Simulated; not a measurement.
Output of an unnamed-code run (abridged):

```
WARN output.stress: scf.convergence.dr2_threshold = 1e-7 eV (the SCF's general default) is looser than the 1.4e-9 eV advised for a printed stress (1e-10 eV for …
WARN output.stress: scf.exx.energy_threshold = 1e-6 eV is looser than the 1.4e-7 eV advised for a stress under a hybrid functional (1e-8 eV for each atom of …
WARN dft: RAYON_NUM_THREADS=1 ignored (pool sized by the plan → 1); use --threads N
Pseudopotentials: kind: paw
Pseudopotential: Ge, paw, valence charge 14
Pseudopotential: N, paw, valence charge 5
davidson cushion auto → on  (no smearing: the cushion is to keep the highest requested band from converging to the state above it …
Crystal: 14 atoms, lattice volume = 146.979 Å³
Basis set: ecut = 420.4159175005146 eV, 2891 PW (Γ), exchange–correlation on 80×80×80 points (8 copies of the dense FFT grid, shifted against one another)
Bands: 76, of which v1, the nominal top of the filled ones, is band 62 counted from 1 (61 counted from 0)
Symmetry: 48 space group operations
Space group: Fd-3m (ITA 227), of the structure as read, at distance tolerance 5.3e-5 Å
k-points: 4 of 27
PAW frozen core: Ge, regenerated for the run's functional, and the local potential with it
PAW frozen core: N, regenerated for the run's functional, and the local potential with it
Initial density: superposition of atomic densities (chi_scale 0.1, normalization cell, long waves kept (reshape's long-wave potential 0.00 eV rms))
Initial wavefunctions: pseudopotential atomic-orbital guess
Eigensolver: davidson
Functional: x = pbe(κ = 0.804, μ = 0.2195149727645171), c = pbe(β = 0.06672455060314922), warm-up for x = pbe(κ = 0.804, μ = 0.2195149727645171) + 0.25 (exact − pbe) at short range (hse, ω = 0.20786987370883472 Å⁻¹), c = pbe(β = [...]
   [... inner SCF lines left out ...]
SCF 1 stopped early in 6 iterations: F = -28840.520103 eV  dr2 = 6.07e-5
Functional: x = pbe(κ = 0.804, μ = 0.2195149727645171) + 0.25 (exact − pbe) at short range (hse, ω = 0.20786987370883472 Å⁻¹), c = pbe(β = 0.06672455060314922); HSE06 as pw.x's `hse` composes it (authors' and Libxc's form: `xc: wpbeh`)
Exchange kernel: α = 0.2500, screened, ω = 0.2079 Å⁻¹, Wigner–Seitz truncation, v(0) = 1038.0593 eV·Å³, q-mesh 3×3×3, nearest image of the exchange supercell L = 17.77 Å, pair-density grid 24×24×24, without the augmentation charges, whose exchange [...]
SCF 2 stopped early in 7 iterations: F = -28845.024637 eV  dr2 = 5.13e-6
hybrid outer 1: dexx = +6.428e-2 eV, tail = 2.88e-4 eV
Exchange kernel: α = 0.2500, screened, ω = 0.2079 Å⁻¹, Wigner–Seitz truncation, v(0) = 1038.0593 eV·Å³, q-mesh 3×3×3, nearest image of the exchange supercell L = 17.77 Å, pair-density grid 24×24×24, without the augmentation charges, whose exchange [...]
SCF 3 converged in 6 iterations: F = -28845.024458 eV  dr2 = 3.46e-10
hybrid outer 2: dexx = +2.206e-6 eV, tail = 8.57e-8 eV, Δε = 3.40e-3 eV (about 8.66e-5 eV left of the loop's levels), ΔF = 2.67e-3 eV/Å (tail 6.32e-4)
Exchange kernel: α = 0.2500, screened, ω = 0.2079 Å⁻¹, Wigner–Seitz truncation, v(0) = 1038.0593 eV·Å³, q-mesh 3×3×3, nearest image of the exchange supercell L = 17.77 Å, pair-density grid 24×24×24, without the augmentation charges, whose exchange [...]
SCF 4 converged in 2 iterations: F = -28845.024458 eV  dr2 = 8.06e-10
hybrid outer 3: dexx = +1.957e-9 eV, tail = 2.38e-9 eV, Δε = 8.91e-5 eV (about 2.01e-5 eV left of the loop's levels), ΔF = 2.90e-5 eV/Å (tail 4.75e-5)
the search or the solves at the SCF's close seem to have found levels that the self-consistency loop had missed (the run counts 1) …
hybrid SCF converged: 3 outer / 15 inner (+6 warm-up), last move |dexx| = 1.96e-9 eV, tail = 2.38e-9 eV
Stability not checked (fock_operator)
Free energy (F): -28845.024458 eV
Frozen-core exchange: fock
Harris-Foulkes:  -28845.024458 eV  (|F-HF|=2.66e-10)
Internal energy: -28845.024458 eV  (E = F + TS)
E sigma→0 (E₀):  -28845.024458 eV
Fermi energy:    10.333137 eV
--- Per-component energies (eV) ---
  E_band       = -778.512886
  E_kinetic    = 1579.629263
  E_local      = -12751.001177  (includes V_loc(G=0)·N_el)
  E_nonlocal   = 1613.393787
  E_hartree    = 6029.384911
  E_xc         = -722.444801
  E_vxc        = -787.523258  (∫ρ·V_xc dr)
  E_exx        = -437.319862  (= α·E_x^exact, valence–valence)
  E_paw        = -12885.578942  (= ΣΔE_a)
  E_vpaw       = -1617.148643  (= ΣTr[D̂ρ^β])
  E_aug_tail   = 0.006910  (compensation charges beyond the density's cutoff)
  E_ewald      = -11268.725168
  E_core_change = -2.369378  (= ΣΔE_core)
  E_smearing   = -0.000000  (= −TS)
  E_closure    = -0.000000  (closes the sum)
  Σ components = -28845.024458   (vs F -28845.024458, Δ=0.00e0)
--- Forces (eV/Å), atoms counted from 1 ---
  atom   1  Ge    -0.00000000     0.00000000    -0.00000000
  atom   2  Ge    -0.00000000     0.00000000    -0.00000000
  atom   3  Ge     0.00000000     0.00000000     0.00000000
  atom   4  Ge    -0.00000000     0.00000000    -0.00000000
  atom   5  Ge    -0.00000000    -0.00000000     0.00000000
  atom   6  Ge    -0.00000000     0.00000000     0.00000000
  atom   7  N     -0.13704827     0.13704827    -0.13704827
  atom   8  N     -0.13704827    -0.13704827    -0.13704827
  atom   9  N      0.13704827    -0.13704827    -0.13704827
  atom  10  N      0.13704827     0.13704827    -0.13704827
  atom  11  N     -0.13704827    -0.13704827     0.13704827
  atom  12  N     -0.13704827     0.13704827     0.13704827
  atom  13  N      0.13704827     0.13704827     0.13704827
  atom  14  N      0.13704827    -0.13704827     0.13704827
  max |Σ_I F_I| component: 8.33e-17 eV/Å
--- Stress (GPa, compression-positive) ---
      -15.352884      -0.000000       0.000000
       -0.000000     -15.352884       0.000000
       -0.000000       0.000000     -15.352884
  P = ⅓ Tr σ = -15.3529 GPa (-153.529 kbar)
  The stress holds the Pulay correction. Without it, at fixed plane waves, as pw.x and ABINIT print it: P = -15.6654 GPa
--- Band table (eV) ---
  k-point 0: bands = ["-16.9086", "-16.9086", "-16.9086", "-16.9006", "-16.9006", "-16.9006", "-16.8215", "-16.8215", "-16.8164", "-16.8164", "-16.5580", "-16.5580", "-16.5580", "-16.4537", "-16.4507", "-16.4507", "-16.3858", "-16.3858", "-16.3858", [...]
  k-point 1: bands = ["-16.9072", "-16.9072", "-16.9066", "-16.9021", "-16.9021", "-16.9015", "-16.8210", "-16.8210", "-16.8170", "-16.8170", "-16.5567", "-16.5248", "-16.5248", "-16.4525", "-16.4525", "-16.4318", "-16.4074", "-16.4074", "-16.3859", [...]
  k-point 2: bands = ["-16.9072", "-16.9072", "-16.9048", "-16.9025", "-16.9025", "-16.9021", "-16.8206", "-16.8203", "-16.8177", "-16.8172", "-16.5310", "-16.5248", "-16.5248", "-16.4748", "-16.4272", "-16.4209", "-16.4142", "-16.4142", "-16.3941", [...]
  k-point 3: bands = ["-16.9086", "-16.9083", "-16.9065", "-16.9029", "-16.9012", "-16.8985", "-16.8200", "-16.8197", "-16.8181", "-16.8181", "-16.5357", "-16.5136", "-16.4878", "-16.4711", "-16.4567", "-16.4341", "-16.4086", "-16.4038", "-16.3934", [...]
```

The structure:

```
CELL_PARAMETERS angstrom
      0.00000     4.18866     4.18866
      4.18866     0.00000     4.18866
      4.18866     4.18866     0.00000
ATOMIC_POSITIONS crystal
  Ge 0.62500 0.62500 0.62500
  Ge 0.12500 0.62500 0.62500
  Ge 0.62500 0.62500 0.12500
  Ge 0.62500 0.12500 0.62500
  Ge 0.00000 0.00000 0.00000
  Ge 0.25000 0.25000 0.25000
  N  0.38316 0.85052 0.38316
  N  0.86684 0.86684 0.86684
  N  0.85052 0.38316 0.38316
  N  0.86684 0.86684 0.39948
  N  0.38316 0.38316 0.85052
  N  0.39948 0.86684 0.86684
  N  0.38316 0.38316 0.38316
  N  0.86684 0.39948 0.86684
```

Write an input that gives this output.

Other spellings and defaults could give the same log, and not every line can be read from it. The input that was run (DFT, HSE06, plane waves, PAW files made with PBE):

Unnamed-code input:
```yaml
# Ge3N4
crystal:
  lattice:
    - [0.000000, 4.188656, 4.188656]
    - [4.188656, 0.000000, 4.188656]
    - [4.188656, 4.188656, 0.000000]
  atoms:
    - { symbol: Ge, position: [0.625000, 0.625000, 0.625000] }
    - { symbol: Ge, position: [0.125000, 0.625000, 0.625000] }
    - { symbol: Ge, position: [0.625000, 0.625000, 0.125000] }
    - { symbol: Ge, position: [0.625000, 0.125000, 0.625000] }
    - { symbol: Ge, position: [0.000000, 0.000000, 0.000000] }
    - { symbol: Ge, position: [0.250000, 0.250000, 0.250000] }
    - { symbol: N, position: [0.383160, 0.850520, 0.383160] }
    - { symbol: N, position: [0.866840, 0.866840, 0.866840] }
    - { symbol: N, position: [0.850520, 0.383160, 0.383160] }
    - { symbol: N, position: [0.866840, 0.866840, 0.399480] }
    - { symbol: N, position: [0.383160, 0.383160, 0.850520] }
    - { symbol: N, position: [0.399480, 0.866840, 0.866840] }
    - { symbol: N, position: [0.383160, 0.383160, 0.383160] }
    - { symbol: N, position: [0.866840, 0.399480, 0.866840] }
basis:
  ecutwfc: 30.9 Ry
kpoints:
  mp_grid: { grid: [3, 3, 3] }
hamiltonian:
  xc: hse06
  pseudopotentials: { paw: { folder: ./paw }, kind: paw }
scf:
  occupations: { method: fixed }
output:
  forces: true
  eigenvalues: true
  stress: true
```

The starting cell comes from a database of computed structures (which also holds hypothetical and non-ambient phases and stackings), without a prior relaxation at this level. Its lattice was rescaled by a random factor within 2.5 % of one. With a pressure of about -15 GPa the cell is away from its equilibrium volume at this level. The unnamed code's pressure includes its estimate of the finite-basis (Pulay) stress.

The unnamed code is an electronic-structure program.
